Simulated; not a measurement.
A computed series for MoSe2: response to strain

Base system: MoSe₂ in the 2H-MoS2 type structure (space group P6_3/mmc, No. 194; a = 3.277 Å, c = 12.731 Å; layered, stacked along the Cartesian z axis). Axes: x lies along a and z along c of the hexagonal cell.

Strains are applied to the cell and any free atomic positions relax; under biaxial strain the out-of-plane vector relaxes too.

Level of theory: PBE-D3(BJ) (PAW, no spin-orbit coupling), earlier PAW set.

Notes on the quantities. electron mass: principal values.

| change | smallest direct gap | band gap | electron mass |
|---|---|---|---|
| base | 1.46 eV | 0.74 eV | 0.47, 0.47, 0.67 mₑ (off the special points) |
| biaxial strain −3.43 %, plane normal [001], relaxed out of plane | ? | 0.81 eV | 0.37, 0.39, 0.52 mₑ (off the special points) |
| biaxial strain +1.12 %, plane normal [001], relaxed out of plane | 1.35 eV | ? | 0.49, 0.52, 0.73 mₑ (off the special points) |
| biaxial strain +2.08 %, plane normal [001], relaxed out of plane | 1.27 eV | 0.70 eV | 0.52, 0.58, 0.83 mₑ (off the special points) |
| isotropic strain −2.91 % | 1.36 eV | 0.56 eV | 0.35, 0.38, 0.52 mₑ (off the special points) |
| isotropic strain −2.71 % | 1.40 eV | 0.57 eV | 0.36, 0.39, 0.53 mₑ (off the special points) |
| isotropic strain +1.33 % | 1.35 eV | 0.81 eV | 0.51, 0.54, 0.77 mₑ (off the special points) |

Question: Estimate the withheld entries. Note that the smallest direct gap can move to another k-point under strain, so its trend need not continue from tension to compression.

Answer: 
- biaxial strain −3.43 %, plane normal [001], relaxed out of plane, smallest direct gap: 1.42 eV (it lies between K and Γ here, but at K in the base system, so the rise seen from tension to zero strain does not carry on)
- biaxial strain +1.12 %, plane normal [001], relaxed out of plane, band gap: 0.72 eV

Masses are band curvatures over ±0.01 Å⁻¹ around the edge. Whether these cells are dynamically stable was not tested.
